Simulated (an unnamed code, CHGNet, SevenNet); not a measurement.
NiAs-type CoSb: properties by level of theory

| level (code) | lattice parameter a (Å) | c axis length (Å) |
|---|---|---|
| CHGNet 0.3.0 (CHGNet) | (withheld) | (withheld) |
| CHGNet-r²SCAN (CHGNet) | (withheld) | (withheld) |
| SevenNet-0 (SevenNet) | 3.874 | (withheld) |
| LDA (unnamed code) | 3.789 | 5.081 |
| PBE (unnamed code) | (withheld) | (withheld) |
| PBEsol (unnamed code) | 3.825 | (withheld) |

Q: Complete the blanks.

A: 
- CHGNet 0.3.0 (CHGNet), lattice parameter a (Å): 3.972
- CHGNet 0.3.0 (CHGNet), c axis length (Å): 5.091
- CHGNet-r²SCAN (CHGNet), lattice parameter a (Å): 3.908
- CHGNet-r²SCAN (CHGNet), c axis length (Å): 5.012
- SevenNet-0 (SevenNet), c axis length (Å): 5.214
- PBE (unnamed code), lattice parameter a (Å): 3.881
- PBE (unnamed code), c axis length (Å): 5.194
- PBEsol (unnamed code), c axis length (Å): 5.119

The unnamed code's density-functional and Hartree–Fock values are scalar-relativistic unless marked +SOC, with PAW data made under PBE.

The crystal itself was run without spin with LDA, PBE, PBEsol.
